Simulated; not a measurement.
WSi2: response to strain and stress

Take WSi2 (space group I4/mmm, No. 139; a = 3.229 Å, c = 7.870 Å; relaxed with 0.1 eV smearing) as the base. Axes: x, y, z lie along a, b, c of the conventional cell.

Strains are applied to the cell and any free atomic positions relax; under biaxial strain the out-of-plane vector relaxes too; under stress the whole cell relaxes.

Level of theory: PBE, no SOC, earlier PAW set.

Candidates:
(a) uniaxial stress, 8 GPa tension along z
(b) uniaxial stress, 8 GPa compression along x
(c) biaxial strain +0.53 %, plane normal [001], relaxed out of plane

Notes on the quantities. energy relative to the base: free energy F.

**Question.** Order them by energy relative to the base, lowest first.

**Answer.** (c) biaxial strain +0.53 %, plane normal [001], relaxed out of plane (+1.2 meV/atom), (a) uniaxial stress, 8 GPa tension along z (+6.2 meV/atom), (b) uniaxial stress, 8 GPa compression along x (+7.0 meV/atom)

Stability under load was not tested beyond the relaxation. All final runs are without spin polarisation.
